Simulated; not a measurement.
The reference is Te (space group P3_121, No. 152; a = 4.521 Å, c = 5.955 Å; made of chains). Axes: x lies along a and z along c of the hexagonal cell.

(Cell as relaxed with PBE.)

Levels (PAW, earlier PAW set): PBE (420 eV, no SOC); r2SCAN (500 eV, scalar-relativistic without spin-orbit coupling).

Each level relaxes its own structure.

```json
[
 {"base": "volume per atom", "PBE": "35.14 Å³", "r2SCAN": "36.44 Å³"},
 {"base": "lattice parameter a", "PBE": "4.521 Å", "r2SCAN": "4.624 Å"},
 {"base": "band gap", "PBE": "0.23 eV", "r2SCAN": "0.54 eV"}
]
```

It is then changed as follows: tensor shear ε_xz = −3.55 % (engineering shear γ = -0.0710), atoms relaxed at fixed cell.

| quantity | PBE | r2SCAN |
|---|---|---|
| pressure (mean of the normal stresses, compression positive) | 0.4 GPa | [?] |
| energy relative to the base (free energy F) | +16 meV/atom | [?] |
| shortest interatomic distance | 2.873 Å | [?] |
| largest internal atomic displacement | 0.067 Å | [?] |

### Question
Given the PBE results, estimate those of r2SCAN.

### Answer

- pressure (mean of the normal stresses, compression positive), r2SCAN: 0.3 GPa
- energy relative to the base (free energy F), r2SCAN: +13 meV/atom
- shortest interatomic distance, r2SCAN: 2.816 Å
- largest internal atomic displacement, r2SCAN: 0.065 Å

PBE's energy relative to the base lies 2.4 meV/atom above r2SCAN's; PBE's shortest interatomic distance lies 0.057 Å above r2SCAN's (2.0 %). Neither level is exact; r2SCAN is the comparison here, not a measurement.

Spin-orbit coupling, missing from the scalar runs, can matter with Te. The cells carry an imposed strain or load. Whether these cells are dynamically stable was not tested. No dispersion term is included, though the crystal is made of layers, chains or molecules, so its spacings can come out too wide. A zero or small gap of Te can be the functional's error rather than a property of the material.
